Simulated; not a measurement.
A periodic model of amorphous carbon (C96):

```
C
1.0
    9.76302     0.00000     0.00000
    0.00000     9.76302     0.00000
    0.00000     0.00000     9.76302
C
96
Direct
  0.73350   0.44880   0.91240
  0.01462   0.91323   0.52471
  0.21406   0.59549   0.20115
  0.02846   0.82187   0.12486
  0.65440   0.75340   0.34721
  0.77066   0.92324   0.93680
  0.77527   0.60825   0.68196
  0.05040   0.87051   0.89660
  0.04289   0.38969   0.29081
  0.40762   0.79835   0.72184
  0.73101   0.15137   0.49127
  0.28003   0.46856   0.24934
  0.76768   0.26900   0.57490
  0.85964   0.42774   0.13889
  0.75900   0.47989   0.46404
  0.86879   0.50097   0.73850
  0.41914   0.01178   0.16522
  0.49448   0.13029   0.52759
  0.79780   0.97974   0.21526
  0.73888   0.59576   0.54051
  0.32977   0.20907   0.69618
  0.54812   0.30067   0.72570
  0.02795   0.92745   0.76564
  0.11447   0.87568   0.64674
  0.67251   0.68468   0.77742
  0.78279   0.37922   0.02343
  0.16188   0.73217   0.70234
  0.73335   0.69808   0.98521
  0.23477   0.97846   0.64981
  0.09889   0.40717   0.81789
  0.27750   0.97428   0.17752
  0.23629   0.44035   0.79173
  0.20541   0.28591   0.42934
  0.51856   0.88676   0.47716
  0.51756   0.52875   0.12684
  0.59862   0.19307   0.42858
  0.03312   0.69442   0.05524
  0.58147   0.78508   0.56490
  0.76364   0.40253   0.77577
  0.03187   0.92950   0.02265
  0.54967   0.75120   0.69807
  0.46064   0.99450   0.55316
  0.78529   0.89487   0.09131
  0.06666   0.07152   0.04192
  0.81859   0.04263   0.46992
  0.99409   0.89989   0.37578
  0.52852   0.22962   0.12458
  0.84869   0.36208   0.49782
  0.56424   0.87323   0.34402
  0.85985   0.96928   0.34176
  0.18256   0.37901   0.32497
  0.00341   0.46246   0.16239
  0.91288   0.99990   0.73185
  0.90881   0.99621   0.57937
  0.19561   0.07801   0.10582
  0.66682   0.70601   0.48178
  0.68846   0.32060   0.69017
  0.91955   0.34940   0.36106
  0.74356   0.75316   0.11525
  0.86239   0.15356   0.93925
  0.05808   0.65251   0.78683
  0.68514   0.43687   0.32985
  0.43898   0.50740   0.87350
  0.07140   0.85296   0.26747
  0.37232   0.92897   0.66311
  0.04330   0.72311   0.90904
  0.66294   0.16537   0.10927
  0.17953   0.19754   0.51833
  0.66354   0.03932   0.18536
  0.24429   0.25439   0.93465
  0.46392   0.36634   0.82584
  0.73791   0.79019   0.88160
  0.76797   0.22307   0.02919
  0.41067   0.44275   0.20410
  0.22210   0.85005   0.23806
  0.54352   0.97141   0.23169
  0.45869   0.21526   0.64420
  0.32090   0.56203   0.80513
  0.29446   0.70308   0.75071
  0.08263   0.57502   0.12704
  0.82856   0.03493   0.86263
  0.28711   0.17560   0.04402
  0.00279   0.51169   0.77763
  0.26725   0.71936   0.22886
  0.81550   0.38345   0.26788
  0.58272   0.31283   0.34845
  0.63406   0.54711   0.22337
  0.52542   0.55748   0.98538
  0.42097   0.13971   0.08882
  0.22531   0.12245   0.62974
  0.32224   0.31161   0.81442
  0.66337   0.58629   0.91919
  0.69728   0.68358   0.22775
  0.10133   0.27798   0.90166
  0.01198   0.17982   0.95331
  0.49210   0.32248   0.23119
```

The numbers are results of PBE-D3(BJ), scalar-relativistic without spin-orbit coupling (plane waves to 420 eV, PAW), not measurements. Neutral PBE cell, which sets geometry, pressure and energy: sampling: a 2×2×2 Γ-centred mesh; Fermi-Dirac width 0.01 eV; collinear spin, started from moments on atoms. In the spin-polarised cell the level spacing at the Fermi energy can part levels of unlike spin.

It comes from a melt-quench run on a machine-learned potential (CHGNet), relaxed afterwards by DFT. The hot cell started wider than the set density and was brought back towards it in steps. It is the lowest in DFT energy of 2 quenches. It is a model cell: composition and starting density were chosen by hand, and all elements were melted together. The geometry includes D3(BJ) dispersion. A short ab initio anneal came between quench and relaxation. Its density started from a set value of 2.08 and ended at 2.06 g/cm³. The simulated quench (nominally 820 K/ps over its main leg) is rapid and tends to freeze in more defects than a deposited or slowly cooled glass has. Values belong to this one cell and scatter from quench to quench. The volume was free in the relaxation, at fixed shape.

Question: Give the pressure, the energy against reference phases and the spacing of the highest filled and lowest empty levels.

Answer: 
| Item | Result |
|---|---|
| Pressure on a 2×2×2 Γ-centred mesh | 0.01 GPa |
| Largest force and stress component on that mesh (the relaxation ran on one k-point at (1/4, 1/4, 1/4)) | 0.31 eV/Å and 4.0 GPa |
| Energy relative to graphite (lowest mix at this level among the phases computed, not always the ambient ones) | 0.732 eV/atom |
| Level spacing at the Fermi energy on a 2×2×2 Γ-centred mesh (PBE) | within the smearing (under twice its width) |
| Net moment | 0.78 μB |

Question: At PBE and the zone centre, how localised are the states just below and above the Fermi level (participation number: the atoms over which a state spreads)?

Answer: In a separate run on the zone centre alone, which settled in another spin state (no net moment, levels 0.13 eV apart), the highest filled state is spread over 43.7 atoms' worth, largest on C84, with weights by element (charge in smoothed Voronoi cells) C 1.00. The lowest empty state is spread over 41.3 atoms' worth, largest on C10, with weights by element (charge in smoothed Voronoi cells) C 1.00.

On the 2×2×2 mesh the levels at the Fermi energy are partly filled. A closed spacing in one fast-quenched cell at PBE doesn't show the material to be a metal.

Bonds are counted up to C-C 1.76 Å.

A PBE run started with 1 μB on atoms that lack a bond or may hold spare charge kept moments and lay lower, so the cell was relaxed again with them.
